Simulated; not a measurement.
## Mg on the 1x1 (110) surface of bcc Mo, one in a 2x1 cell, started at the site 'bridge Mo-Mo (span 2.7 Å)'

These are PBE (plane waves to 420 eV, PAW) values and carry that method's errors.

Set-up: 9 atoms, 6.5 Å thick at the start under the adsorbate (thin: gaps and levels are the slab's own); mesh 6x12x1; 0.1 eV smearing; dipole correction on; 4 atoms held, the rest relaxed; symmetry of the start imposed; no spin, no spin-orbit, no U, no dispersion correction. At the end it is bonded to 2 Mo. Along the short side of the cell the Mg atoms repeat every 2.7 Å, closer than in hcp Mg, so the values are for dense rows of Mg and not for a lone adatom. In PBE this state lies 0.10 eV over the lowest of the starts that converged ('hollow Mo-Mo-Mo').

The adsorption energy against an atom of hcp Mg is -0.21 eV and the work function of the top face is 3.52 eV. The change of the work function is -1.07 eV and the change of the step from the bottom to the top vacuum level, against the clean slab is -1.03 eV. The energy released by relaxation is 0.092 eV and the height of the binding atom over the mean of the host atoms within 0.3 Å of the top one is 2.425 Å. The distances from the binding atom to the nearest host atoms, with each atom of the cell counted once at its closest periodic image, are Mo at 2.82 Å, Mo at 3.55 Å, Mo at 4.80 Å and the largest move of a host atom is 0.06 Å. The cost comes out as around 5 core-minutes (rough).

A negative adsorption energy means that the adsorbate is more stable on the surface than in its reference.
